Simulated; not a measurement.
wurtzite ZnS, (11-20) cell (ZnS held in this type, which need not be the stable form), on its own PBE lattice.

```
CELL_PARAMETERS angstrom
      6.65977     0.00000     0.00000
      0.00000     6.30568     0.00000
      0.00000     0.00000     3.84516
ATOMIC_POSITIONS crystal
  Zn 0.00000 0.00074 0.00000
  S  0.00001 0.37526 0.00000
  Zn 0.66667 0.50074 0.00000
  S  0.66666 0.87526 0.00000
  Zn 0.50000 0.00074 0.50000
  S  0.50001 0.37526 0.50000
  Zn 0.16667 0.50074 0.50000
  S  0.16666 0.87526 0.50000
```

Values marked by level come from PBE (plane waves to 420 eV, PAW); r2SCAN (plane waves to 500 eV, PAW); HSE06 (plane waves to 420 eV, PAW); HSE06 with spin-orbit coupling (plane waves to 420 eV, PAW). Geometries and values that name no level are of the first. Values not marked SOC have no spin–orbit coupling; PBE gaps are too small against experiment. Its k-point mesh 5×5×8, Fermi–Dirac width 0.01 eV. HSE06 ran on meshes of its own (3×3×5); its edges and gaps are taken over the mesh and over extra points off it, mostly where PBE has its edges.

All levels ran on one geometry.

```
level       mesh  gap (eV)  valence edge over the mean potential (eV)  conduction edge (eV)
---------  -----  --------  -----------------------------------------  --------------------
PBE        5×5×8      2.08                                       2.20                  4.28
r2SCAN     5×5×8      2.64                                       1.92                  4.56
HSE06      3×3×5      3.29                                       1.47                  4.77
HSE06+SOC  3×3×5      3.27                                       1.50                  4.77
```
